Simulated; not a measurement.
Li2MnO3 (C2/m, No. 12) was calculated with rVV10 (PAW).

Settings: plane-wave cutoff 520 eV, 8×8×8 k mesh, Fermi–Dirac smearing 0.01 eV, spin-polarised with parallel moments, scalar-relativistic PAW data made under PBE.

Cell (relaxed at this level):

```cif
data_Li4Mn2O6
_chemical_formula_sum 'Li4 Mn2 O6'
_space_group_name_H-M_alt 'P 1'
_space_group_IT_number 1
_cell_length_a 4.96248
_cell_length_b 4.96248
_cell_length_c 5.03613
_cell_angle_alpha 80.377
_cell_angle_beta 99.623
_cell_angle_gamma 60.083
loop_
_space_group_symop_operation_xyz
  'x, y, z'
loop_
_atom_site_label
_atom_site_type_symbol
_atom_site_fract_x
_atom_site_fract_y
_atom_site_fract_z
_atom_site_occupancy
Li1 Li 0.50000 0.50000 0.00000 1
Li2 Li 0.00000 0.00000 0.50000 1
Li3 Li 0.33890 0.33890 0.50000 1
Li4 Li 0.66110 0.66110 0.50000 1
Mn1 Mn 0.83281 0.83281 0.00000 1
Mn2 Mn 0.16719 0.16719 0.00000 1
O1 O 0.22039 0.77961 0.22903 1
O2 O 0.77961 0.22039 0.77097 1
O3 O 0.93213 0.42420 0.22519 1
O4 O 0.57580 0.06787 0.22519 1
O5 O 0.06787 0.57580 0.77481 1
O6 O 0.42420 0.93213 0.77481 1
```
The run started spin-polarised and ended ferromagnetic.

Question: Predict the bulk modulus, band gap, Γ–Γ gap and pressure derivative B′ of the bulk modulus.

Answer: 
* **bulk modulus**: 118 GPa
* **band gap**: 1.45 eV (direct)
* **Γ–Γ gap**: 2.13 eV
* **pressure derivative B′ of the bulk modulus**: 4.5

Note: the magnetic order was assumed, not searched for or taken from measurement; the relaxation could not lower the start's symmetry, so the cell can be a saddle point above a distorted one; without U or exact exchange, gaps and moments of open d shells tend to come out too small; the bulk modulus comes from volumes at which shape and atoms were relaxed.

Computing time: roughly 80 core-minutes.

The program is a first-principles code.
